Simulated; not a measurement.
The parent structure is ZnCl$_{2}$ (space group P4_2/nmc, No. 137; a = 3.6799 Å, c = 10.7514 Å; layered, stacked along the Cartesian z axis). Axes: x, y, z lie along a, b, c of the conventional cell.

Calculations: PBE-D3(BJ), PAW, 420 eV (no spin-orbit coupling), earlier PAW set.

Before the change:

```
Property            Result
-------------  -----------
Gap character  direct at Γ
```

Modification: uniaxial strain ε_zz = −1.38 %, all other strain components held at zero, atoms relaxed at fixed cell.

### Question
How does this affect the stress?

### Answer
The stress (xx, yy, zz, yz, xz, xy; compression positive) is (0.16, 0.16, 0.25, 0.00, 0.00, 0.00) GPa.

### Question
What does the calculation give for the gap character after the change?

### Answer
The gap character remains direct at Γ.

### Question
Estimate the effect on the largest internal atomic displacement.

### Answer
The largest internal atomic displacement amounts to 0.015 Å.

Stability against distortions was not tested.
